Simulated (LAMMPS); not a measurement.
Consider a free wire of Si (diamond structure), 20 Å across, axis along the third conventional axis, 534 atoms, heated at 3e+12 K/s in molecular dynamics.

Method: classical MD, pair style tersoff, file Si.tersoff, run in LAMMPS.

```json
{
 "first temperature step at which 5 % of the atoms have moved over 2 Å": "1063 K",
 "energy above the crystal at 0 K, for the wire as cut, before heating lets its surface rearrange to a much lower energy": "0.455 eV/atom",
 "cost": "very roughly 9 core-minutes"
}
```

Potential: file Si.tersoff of the LAMMPS distribution; its header cites Tersoff, Phys Rev B, 37, 6991 (1988).

Caution: the potential energy dips on heating as the wire rearranges, so no melting point is read from it.

```
T (K)  potential energy (eV/atom)
-----  --------------------------
506.1                     -4.3999
556.7                     -4.3979
607.3                     -4.3916
657.9                     -4.3865
708.5                     -4.3840
759.1                     -4.3806
809.8                     -4.3748
860.4                     -4.3657
911.0                     -4.3581
961.6                     -4.3549
1012                      -4.3484
1063                      -4.3366
1113                      -4.3301
1164                      -4.3184
1215                      -4.3266
1265                      -4.3392
1316                      -4.3426
```
